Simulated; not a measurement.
The reference is BP in the zinc blende structure (space group F-43m, No. 216).

```
BP
1.0
    0.00000     2.27424     2.27424
    2.27424     0.00000     2.27424
    2.27424     2.27424     0.00000
P B
1 1
Cartesian
  3.41135   3.41135   3.41135
  0.00000   0.00000   0.00000
```

Cartesian axes are those of the cell as printed.

Method: PBE (PAW, spin-orbit coupling left out).

Strains are applied to the cell and any free atomic positions relax; under biaxial strain the out-of-plane vector relaxes too.

One change was made to it. Results:

The band gap falls by 0.16 eV to 1.09 eV; the pressure grows by 20.66 GPa (-0.01 GPa → 20.65 GPa); the smallest direct gap grows by 0.18 eV (3.39 eV → 3.57 eV).

**Question.** Which change produced these results?
A) isotropic strain −3.43 %
B) strain tensor (xx, yy, zz, yz, xz, xy) = (+0.50, −1.24, −0.36, +1.23, −1.47, +0.27) %
C) biaxial strain −1.00 %, plane normal [001], relaxed out of plane

**Answer.** A, isotropic strain −3.43 %. For comparison, the pressure in the other runs: strain tensor (xx, yy, zz, yz, xz, xy) = (+0.50, −1.24, −0.36, +1.23, −1.47, +0.27) % gives 2.00 GPa; biaxial strain −1.00 %, plane normal [001], relaxed out of plane gives 2.63 GPa.

Stability against distortions was not tested.
